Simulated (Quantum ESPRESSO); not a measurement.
Worked example: self-consistent single point of AgGaS2 (I-42d, 8 atoms in the cell) in Quantum ESPRESSO.

Level of theory: PBE, PseudoDojo standard norm-conserving (PBE) pseudopotentials (plane waves; Quantum ESPRESSO).

The change in words: lattice scaled by 0.98. Reference geometry:
```yaml
crystal:
  lattice:
    - [-2.94365, 2.94365, 5.26382]
    - [2.94365, -2.94365, 5.26382]
    - [2.94365, 2.94365, -5.26382]
  atoms:
    - { symbol: Ga, position: [0.50000, 0.50000, 0.00000] }
    - { symbol: Ga, position: [0.25000, 0.75000, 0.50000] }
    - { symbol: Ag, position: [0.00000, 0.00000, 0.00000] }
    - { symbol: Ag, position: [0.75000, 0.25000, 0.50000] }
    - { symbol: S, position: [0.87500, 0.83500, 0.46000] }
    - { symbol: S, position: [0.16500, 0.62500, 0.04000] }
    - { symbol: S, position: [0.37500, 0.41500, 0.54000] }
    - { symbol: S, position: [0.58500, 0.12500, 0.96000] }
```

Reference input (self-consistent single point, DFT, PBE, plane waves, PseudoDojo standard norm-conserving (PBE) pseudopotentials): ecutwfc = 85 Ry; occupations = smearing; smearing = fd; degauss = 0.00147 Ry; potentials = {Ga: Ga.upf, Ag: Ag.upf, S: S.upf}; K_POINTS = automatic 4 4 4 0 0 0; conv_thr = 1e-09 Ry; mixing_beta = 0.4. This run's input differs from it in these lines:

```diff
@@ -10,3 +10,3 @@
     ibrav = 0
-    celldm(1) = 12.6820019264
+    celldm(1) = 12.4283622662
     nat = 8
@@ -38,5 +38,5 @@
 CELL_PARAMETERS {alat}
-  -0.4386285824     0.4386285824     0.7843531943
-   0.4386285824    -0.4386285824     0.7843531943
-   0.4386285824     0.4386285824    -0.7843531943
+  -0.4386285630     0.4386285630     0.7843532160
+   0.4386285630    -0.4386285630     0.7843532160
+   0.4386285630     0.4386285630    -0.7843532160
```

Log, with long lists cut:

```
     Self-consistent Calculation

     iteration #  1     ecut=    85.00 Ry     beta= 0.40

     Threshold (ethr) on eigenvalues was too large:
     Diagonalizing with lowered threshold

     total energy              =   -1014.22142913 Ry
     estimated scf accuracy    <       0.35506607 Ry

     iteration #  2     ecut=    85.00 Ry     beta= 0.40

     total energy              =   -1014.28922643 Ry
     estimated scf accuracy    <       0.03305955 Ry

     iteration #  3     ecut=    85.00 Ry     beta= 0.40

     total energy              =   -1014.29285011 Ry
     estimated scf accuracy    <       0.00760925 Ry

   [... 5 blocks of this kind left out ...]

     iteration #  9     ecut=    85.00 Ry     beta= 0.40

     total energy              =   -1014.29323779 Ry
     estimated scf accuracy    <          5.0E-09 Ry

     iteration # 10     ecut=    85.00 Ry     beta= 0.40
     End of self-consistent calculation

     the Fermi energy is     8.1480 ev

!    total energy              =   -1014.29323779 Ry
     estimated scf accuracy    <          4.8E-10 Ry
     smearing contrib. (-TS)   =      -0.00000000 Ry
     internal energy E=F+TS    =   -1014.29323779 Ry

     convergence has been achieved in  10 iterations

     Forces acting on atoms (cartesian axes, Ry/au):

     atom    1 type  1   force =     0.00000000    0.00000000    0.00000000
     atom    2 type  1   force =    -0.00000000    0.00000000    0.00000000
     atom    3 type  2   force =    -0.00000000    0.00000000   -0.00000000
     atom    4 type  2   force =     0.00000000    0.00000000   -0.00000000
     atom    5 type  3   force =     0.01043641    0.00000000   -0.00000000
   [... lines left out ...]

     Total force =     0.020873     Total SCF correction =     0.000021

          total   stress  (Ry/bohr**3)                   (kbar)     P=       22.90
   0.00014690   0.00000000   0.00000000           21.61        0.00        0.00
   0.00000000   0.00014690  -0.00000000            0.00       21.61       -0.00
   0.00000000  -0.00000000   0.00017328            0.00       -0.00       25.49

   JOB DONE.
```

The run converged in 10 iterations. Against the reference run the free energy goes up by 2.0 meV/atom, the pressure goes from -1.60 to 2.29 GPa, the largest force goes from 0.080 to 0.268 eV/Å and the gap on the mesh goes from 0.884 to 1.114 eV.

The starting cell has typed, rounded lattice constants, without a prior relaxation at this level. Its lattice was rescaled by a random factor within 2.5 % of one. For this run, on top of that: lattice scaled by 0.98.

Cost on one core of a shared machine: roughly 4 min.
